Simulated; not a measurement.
The slab is wurtzite AlN(10-10), 3x2 cell, 3 double layers, lowest double layer fixed; cell 9.3 x 10.0 Å; about 6 Å thick over the host's atoms, 24 atoms held. The numbers are results of PBE-D3(BJ) (plane waves to 420 eV, PAW), not measurements. Sampling: 1x1x1 k points. The slab states were run without spin polarisation. Slab thickness, cell and mesh are as stated and are not converged limits. No zero-point or entropy terms are included. Each state was relaxed from one prepared geometry.

One CO2 a cell is brought to wurtzite AlN(10-10). Relaxed result near the molecule:

```csv
atom,x (Å),y (Å),z (Å)
Al(2),1.438,2.496,6.261
N(3),1.542,4.349,6.347
N(24),3.114,1.959,6.933
Al(25),3.114,0.081,7.256
Al(26),4.790,2.496,6.261
N(27),4.686,4.349,6.347
Al(37),3.114,4.877,7.265
C(b0),3.114,2.210,8.299
O(b1),3.114,3.417,8.728
O(b2),3.114,1.096,8.978
```

### Question
What is the adsorption energy against the free CO2 and the slab before, and how much of it is dispersion?

### Answer
-2.42 eV (negative: bound); the D3 term gives -0.32 eV of it. Bonds to the surface: N(24)-C(b0) 1.39 Å, Al(25)-O(b2) 2.00 Å, Al(37)-O(b1) 2.07 Å. Al(25) and C(b0), 2.37 Å apart, face each other across the four-membered Al-N-C-O ring and are not bonded.
